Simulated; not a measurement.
How far PBE and PBEsol part for B, uniaxial strain ε_xx = +1.34 %

Base system: B (space group Cmce, No. 64; a = 2.938 Å, b = 5.324 Å, c = 3.264 Å). Axes: x, y, z lie along a, b, c of the conventional cell.

(Cell as relaxed with PBE to zero pressure. This is a hypothetical metallic form, not ordinary boron, which is a semiconductor built of B₁₂ icosahedra.)

Levels (PAW): PBE (420 eV, no spin-orbit coupling); PBEsol (420 eV, spin-orbit coupling left out).

Each level relaxes its own structure.

| base | PBE | PBEsol |
|---|---|---|
| volume per atom | 6.38 Å³ | 6.30 Å³ |
| band gap | zero | zero |

It is then changed as follows: the cell is stretched by 1.34 % along x with no lateral relaxation; the atoms relax in the strained cell.

| quantity | PBE | PBEsol |
|---|---|---|
| largest internal atomic displacement | 0.001 Å | [?] |
| shortest interatomic distance | 3.333 bohr | [?] |
| pressure | -3.4 GPa | [?] |
| energy relative to the base (free energy F) | +2.0 meV/atom | [?] |
| space group | Cmce (No. 64) | [?] |

Q: Predict the PBEsol column.

A: 
- largest internal atomic displacement, PBEsol: 0.001 Å
- shortest interatomic distance, PBEsol: 3.325 bohr
- pressure, PBEsol: -3.5 GPa
- energy relative to the base (free energy F), PBEsol: +2.0 meV/atom
- space group, PBEsol: Cmce (No. 64)

PBE's shortest interatomic distance lies 0.008 bohr above PBEsol's (0.2 %); the pressures differ by about 0.1 GPa, and the two agree on the largest internal atomic displacement, energy relative to the base and space group as rounded here. Neither level is exact; PBEsol is the comparison here, not a measurement.

For a metal this mesh is rough: anisotropic stresses are uncertain by several tenths of a GPa, and small strain energies follow. Relaxations keep the symmetry of their start, so a distortion to a lower symmetry or another phase is not found.
